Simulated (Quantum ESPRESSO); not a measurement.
Worked example: self-consistent single point of FeCo (Pm-3m, 2 atoms in the cell) in Quantum ESPRESSO.

Method of the run: PBEsol, PSlibrary PAW (PBE) pseudopotentials (plane waves; Quantum ESPRESSO).

```
FeCo
1.0
    2.78679     0.00000     0.00000
    0.00000     2.78679     0.00000
    0.00000     0.00000     2.78679
Fe Co
1 1
Direct
  0.00000   0.00000   0.00000
  0.50000   0.50000   0.50000
```
Moments meant for the start (each program seeds them in its own way; μB, in the order of the atoms Fe Co): 4.0 3.0.

Reference input (self-consistent single point, DFT, PBE, plane waves, PSlibrary PAW (PBE) pseudopotentials): ecutwfc = 55 Ry; ecutrho = 330 Ry; occupations = smearing; smearing = gauss; degauss = 0.0036749 Ry; nspin = 2; potentials = {Fe: Fe.pbe-n-kjpaw_psl.1.0.0.UPF, Co: Co.pbe-n-kjpaw_psl.1.0.0.UPF}; K_POINTS = automatic 16 16 16 0 0 0; conv_thr = 1e-11 Ry; mixing_beta = 0.5. This run's input differs from it in these lines:

```diff
@@ -20,2 +20,3 @@
   starting_magnetization(2) = 0.333,
+  input_dft = 'pbesol',
 /
```

Output (repeated stretches shortened):

```
     Self-consistent Calculation

     iteration #  1     ecut=    55.00 Ry     beta= 0.50

     total energy              =    -298.34749273 Ry
     estimated scf accuracy    <       1.08859044 Ry

     total magnetization       =     4.59 Bohr mag/cell
     absolute magnetization    =     4.59 Bohr mag/cell

     iteration #  2     ecut=    55.00 Ry     beta= 0.50

     total energy              =    -297.93834415 Ry
     estimated scf accuracy    <      24.66071400 Ry

     total magnetization       =     1.49 Bohr mag/cell
     absolute magnetization    =     1.49 Bohr mag/cell

     iteration #  3     ecut=    55.00 Ry     beta= 0.50

   [... lines left out ...]
     absolute magnetization    =     4.47 Bohr mag/cell

   [... 12 blocks of this kind left out ...]

     iteration # 16     ecut=    55.00 Ry     beta= 0.50

     total energy              =    -299.06440819 Ry
     estimated scf accuracy    <          5.9E-11 Ry

     total magnetization       =     4.42 Bohr mag/cell
     absolute magnetization    =     4.62 Bohr mag/cell

     iteration # 17     ecut=    55.00 Ry     beta= 0.50

     Magnetic moment per site  (integrated on atomic sphere of radius R)
     atom   1 (R=0.357)  charge=  6.3435  magn=  2.6905
     atom   2 (R=0.357)  charge=  7.4952  magn=  1.7971
     End of self-consistent calculation

     Number of k-points >= 100: set verbosity='high' to print the bands.

     the Fermi energy is    14.4012 ev

!    total energy              =    -299.06440819 Ry
     estimated scf accuracy    <          1.3E-12 Ry
     smearing contrib. (-TS)   =      -0.00015006 Ry
     internal energy E=F+TS    =    -299.06425813 Ry

     total magnetization       =     4.42 Bohr mag/cell
     absolute magnetization    =     4.62 Bohr mag/cell

     convergence has been achieved in  17 iterations

     Forces acting on atoms (cartesian axes, Ry/au):

     atom    1 type  1   force =     0.00000000    0.00000000    0.00000000
     atom    2 type  2   force =     0.00000000    0.00000000    0.00000000

     Total force =     0.000000     Total SCF correction =     0.000000

          total   stress  (Ry/bohr**3)                   (kbar)     P=       34.28
   0.00023306   0.00000000   0.00000000           34.28        0.00        0.00
   0.00000000   0.00023306   0.00000000            0.00       34.28        0.00
   0.00000000   0.00000000   0.00023306            0.00        0.00       34.28

   JOB DONE.
```

The run converged in 17 iterations. Against the reference run the pressure goes from 13.55 to 3.43 GPa and the size of the net moment stays at 2.21 μB/atom. The full log also holds: “c_bands:  2 eigenvalues not converged”.

The starting cell comes from a database of computed structures (which also holds hypothetical and non-ambient phases and stackings), without a prior relaxation at this level. Its lattice was rescaled by a random factor within 2.5 % of one. The magnetic order is the one reached from the typed start; others were not searched systematically. With a pressure of about 3 GPa the cell is away from its equilibrium volume at this level.
